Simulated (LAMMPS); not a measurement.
Impacts with the tilt varied (azimuth 22°, or 0° at normal incidence); first case: 40 independent impacts of a 50 eV C atom on a fresh (001) slab of C (diamond structure) at 300 K, 0° from the normal (azimuth 0°), each followed for 4.6 ps in a slab 29 Å deep.

Model: classical MD, pair style tersoff/zbl, file SiC.tersoff.zbl; code LAMMPS.

| tilt (°) | sputter yield | vacant sites below 4 Å | mean depth of stopped ions | reflected |
|---|---|---|---|---|
| 0 | 0.03 ± 0.02 atoms/ion | 0 | 0.3 ± 0.1 Å | [?] |
| 7 | 0.03 ± 0.02 atoms/ion | 0 | 0.3 ± 0.2 Å | 0 of 40 |
| 45 | 0.17 ± 0.06 atoms/ion | 0 | -0.1 ± 0.1 Å | 10 of 40 |
| 65 | 0.17 ± 0.06 atoms/ion | 0 | [?] | 25 of 40 |

What belongs in the gaps?


- 65, mean depth of stopped ions: -0.6 ± 0.2 Å
- 0, reflected: 1 of 40

Caution: no electronic stopping, which lengthens ranges.

Caution: depths under zero lie above the old surface, the extra atoms can include the ion, and sites are counted after a short relaxation.

Caution: the (001) face starts bulk-cut, without dimer rows.
